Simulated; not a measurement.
A structure of NiGe (0 1 0) on Si0.75Ge0.25, ordered (0 0 1), B on 1 of 2 substrate sites at each interface (film strained to the substrate, faces as cut) off equilibrium:

```xyz
46
Lattice="5.5326 0.0000 0.0577 0.0000 5.5328 0.0121 -1.0815 -1.7765 25.3287" Properties=species:S:1:pos:R:3 pbc="T T T"
Ge     0.1007    -0.1342     4.7269
Si     2.8453     2.6546     4.7493
B      4.0983     1.5136     0.9852
Si     1.4726     3.8533     0.6813
Ge     2.9645    -0.0281     1.9294
Si    -0.0177     2.5170     2.0135
Si     1.4790     1.3009     3.3555
Si     4.2458     4.0027     3.3893
Ge     0.0162    -0.1451    10.2336
Si     2.7944     2.6389    10.3003
Si     4.2237     1.2973     6.1372
Si     1.4629     3.9846     6.1319
Ge     2.8331    -0.1267     7.5171
Si     0.0637     2.6337     7.4882
Si     1.4295     1.2958     8.8955
Si     4.1910     3.9642     8.9176
Si     4.1155     1.2285    11.6654
Si     1.4006     4.0010    11.6659
Ge     2.5899    -0.0376    13.1652
Si     0.0464     2.5314    12.9032
B      1.4344     1.4291    13.9366
Si     3.9854     3.6604    14.4181
Ni     0.3665    -0.4488    17.6300
Ni     0.0151     2.0281    15.2207
Ni     2.7831     1.9379    15.2682
Ni     3.1170    -1.0347    17.6596
Ge     4.8403     2.8277    17.5108
Ge     1.4947     3.8862    15.9187
Ge     4.3595     0.0960    15.8897
Ge     2.1008     1.2071    17.4823
Ni     0.4211    -0.3393    21.0743
Ni     0.5004     1.6735    19.2736
Ni     3.2741     2.3547    19.3154
Ni     3.1285    -1.1662    21.0712
Ge    -0.6212     2.8418    21.1338
Ge     1.4802     3.8711    19.3596
Ge     4.2525     0.1499    19.3821
Ge     2.1206     1.2539    21.1936
Ni    -1.0436     0.3638    24.9759
Ni     0.4097     1.7536    23.1489
Ni     3.2128     2.2695    23.1328
Ni     2.4359    -1.6007    24.9458
Ge    -0.7990     3.5284    24.4917
Ge     1.4907     3.9155    22.7896
Ge     4.2733     0.1479    22.6883
Ge     2.0948     0.8765    24.7644
```

Calculation: PBE (plane waves to 420 eV, PAW). No spin–orbit coupling; the runs are not spin-polarised. Its k-point mesh 5×5×1, Fermi–Dirac width 0.05 eV.

What forces act on the atoms (eV/Å, in the order given), and what is the pressure?


```json
[
 {"atom": "Ge1", "Fx": "0.000", "Fy": "-0.021", "Fz": "-0.053"},
 {"atom": "Si2", "Fx": "0.040", "Fy": "-0.019", "Fz": "-0.052"},
 {"atom": "B3", "Fx": "0.354", "Fy": "-0.138", "Fz": "-0.013"},
 {"atom": "Si4", "Fx": "0.087", "Fy": "0.390", "Fz": "-0.016"},
 {"atom": "Ge5", "Fx": "-0.096", "Fy": "-0.235", "Fz": "0.580"},
 {"atom": "Si6", "Fx": "-0.178", "Fy": "-0.185", "Fz": "-0.027"},
 {"atom": "Si7", "Fx": "0.018", "Fy": "-0.301", "Fz": "-0.025"},
 {"atom": "Si8", "Fx": "-0.051", "Fy": "0.301", "Fz": "-0.083"},
 {"atom": "Ge9", "Fx": "-0.064", "Fy": "-0.021", "Fz": "0.083"},
 {"atom": "Si10", "Fx": "-0.011", "Fy": "0.041", "Fz": "0.019"},
 {"atom": "Si11", "Fx": "0.047", "Fy": "-0.078", "Fz": "0.014"},
 {"atom": "Si12", "Fx": "-0.066", "Fy": "0.072", "Fz": "0.089"},
 {"atom": "Ge13", "Fx": "-0.025", "Fy": "0.026", "Fz": "0.029"},
 {"atom": "Si14", "Fx": "-0.050", "Fy": "-0.031", "Fz": "-0.011"},
 {"atom": "Si15", "Fx": "-0.063", "Fy": "-0.090", "Fz": "-0.044"},
 {"atom": "Si16", "Fx": "0.059", "Fy": "0.028", "Fz": "-0.094"},
 {"atom": "Si17", "Fx": "-0.015", "Fy": "-0.233", "Fz": "0.057"},
 {"atom": "Si18", "Fx": "-0.056", "Fy": "0.026", "Fz": "-0.174"},
 {"atom": "Ge19", "Fx": "0.643", "Fy": "-0.377", "Fz": "-0.441"},
 {"atom": "Si20", "Fx": "-0.168", "Fy": "-0.072", "Fz": "-0.044"},
 {"atom": "B21", "Fx": "-0.314", "Fy": "0.331", "Fz": "0.481"},
 {"atom": "Si22", "Fx": "0.008", "Fy": "0.312", "Fz": "-0.202"},
 {"atom": "Ni23", "Fx": "0.015", "Fy": "0.204", "Fz": "0.449"},
 {"atom": "Ni24", "Fx": "0.086", "Fy": "0.351", "Fz": "0.294"},
 {"atom": "Ni25", "Fx": "-0.073", "Fy": "0.129", "Fz": "0.430"},
 {"atom": "Ni26", "Fx": "0.029", "Fy": "-0.134", "Fz": "-0.054"},
 {"atom": "Ge27", "Fx": "0.140", "Fy": "-0.060", "Fz": "-0.065"},
 {"atom": "Ge28", "Fx": "-0.013", "Fy": "-0.086", "Fz": "-0.403"},
 {"atom": "Ge29", "Fx": "0.222", "Fy": "-0.272", "Fz": "-0.299"},
 {"atom": "Ge30", "Fx": "-0.062", "Fy": "-0.049", "Fz": "0.005"},
 {"atom": "Ni31", "Fx": "0.090", "Fy": "-0.284", "Fz": "-0.432"},
 {"atom": "Ni32", "Fx": "0.027", "Fy": "-0.052", "Fz": "0.176"},
 {"atom": "Ni33", "Fx": "0.000", "Fy": "0.001", "Fz": "-0.014"},
 {"atom": "Ni34", "Fx": "0.122", "Fy": "0.221", "Fz": "0.028"},
 {"atom": "Ge35", "Fx": "0.059", "Fy": "-0.127", "Fz": "0.065"},
 {"atom": "Ge36", "Fx": "-0.141", "Fy": "0.142", "Fz": "0.014"},
 {"atom": "Ge37", "Fx": "-0.151", "Fy": "-0.062", "Fz": "0.006"},
 {"atom": "Ge38", "Fx": "-0.001", "Fy": "-0.054", "Fz": "-0.042"},
 {"atom": "Ni39", "Fx": "0.256", "Fy": "0.199", "Fz": "-0.060"},
 {"atom": "Ni40", "Fx": "-0.017", "Fy": "-0.034", "Fz": "-0.196"},
 {"atom": "Ni41", "Fx": "-0.169", "Fy": "-0.039", "Fz": "-0.286"},
 {"atom": "Ni42", "Fx": "-0.180", "Fy": "0.049", "Fz": "-0.128"},
 {"atom": "Ge43", "Fx": "0.097", "Fy": "-0.093", "Fz": "0.360"},
 {"atom": "Ge44", "Fx": "-0.093", "Fy": "0.393", "Fz": "0.222"},
 {"atom": "Ge45", "Fx": "0.025", "Fy": "-0.133", "Fz": "0.030"},
 {"atom": "Ge46", "Fx": "-0.366", "Fy": "0.061", "Fz": "-0.171"}
]
```

Pressure: 0.34 GPa.
